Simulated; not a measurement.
## How far PBE and PBEsol part for HfO2, strain tensor (xx, yy, zz, yz, xz, xy) = (−1.40, −0.83, −0.60, −0.09, +0.50, −0.21) %

The parent structure is HfO₂ in the fluorite structure (space group Fm-3m, No. 225; a = 5.0976 Å). Axes: x, y, z lie along the cube axes.

(Cell as relaxed with PBE.)

Levels (PAW): PBE (420 eV, scalar-relativistic without spin-orbit coupling); PBEsol (420 eV, without spin-orbit coupling).

Each level relaxes its own structure.

```
base                      PBE    PBEsol
-------------------  --------  --------
volume per atom      11.04 Å³  10.69 Å³
lattice parameter a   5.098 Å   5.044 Å
band gap              3.75 eV   3.69 eV
```

One thing is altered: strain tensor (xx, yy, zz, yz, xz, xy) = (−1.40, −0.83, −0.60, −0.09, +0.50, −0.21) %, atoms relaxed at fixed cell.

```csv
quantity,PBE,PBEsol
electron mass,"1.2 mₑ along k, 0.72 mₑ across (at X)","1.1 mₑ along k, 0.69 mₑ across (at X)"
"valley order (the lowest conduction-band minima on the path, energy above the VBM, named in the base's zone)",X along [010] 3.76 eV; X along [001] 3.77 eV; X along [100] 3.77 eV; Γ 3.82 eV,X along [010] 3.70 eV; X along [001] 3.70 eV; X along [100] 3.70 eV; Γ 3.77 eV
energy relative to the base (free energy F),+7.9 meV/atom,+8.2 meV/atom
```

Both order the valleys alike; PBE's energy relative to the base lies 0.3 meV/atom below PBEsol's. Neither level is exact; PBEsol is the comparison here, not a measurement.

With Hf present, leaving out spin-orbit coupling can change the band edges. Effective masses come from finite differences of ±0.01 Å⁻¹. Along k means along the line from Γ to the band edge. No phonon test of stability was made. This is not the structure that HfO2 has at room temperature and ambient pressure.
